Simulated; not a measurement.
White tin (β-Sn) was calculated with PBE (PAW).

Settings: plane-wave cutoff 520 eV, 24×24×24 k mesh, Fermi–Dirac smearing 0.093 eV (set by the program), scalar-relativistic PAW data made under PBE.

Computed at the level's own relaxed cell.

Hill averages of the elastic tensor: K = 47.4 GPa, G = 9.6 GPa. The shear average is very uncertain: the Voigt bound is 17.2 GPa and the Reuss bound 2.1 GPa, because C11 (56.6 GPa) and C12 (55.7 GPa) nearly coincide and the computed crystal is very soft to one shear. Real white tin is clearly stiffer to it, and this small difference is sensitive to k mesh and smearing, whose convergence wasn't tested here. Volume 28.407 Å³/atom, mean atomic mass 118.710 u.

Question: Work out the density, the sound velocities of a polycrystal and the elastic Debye temperature at this level.

Answer: ρ = 1.66054 × 118.710/28.407 = 6.939 g/cm³. v_l = √[(K + 4G/3)/ρ] = 2.945 km/s and v_t = √(G/ρ) = 1.176 km/s. The mean follows from 3/v_m³ = 1/v_l³ + 2/v_t³: v_m = 1.332 km/s. Θ_D = (ħ/k_B) v_m (6π²/V)^(1/3) = 76.38 K Å s/km × 1.332 × 1.2774 Å⁻¹ = 130 K, counting all atoms of the cell. With shear bounds so far apart, v_t and Θ_D are only rough estimates that hang on the Hill average, and this Θ_D lies well below that of real white tin.
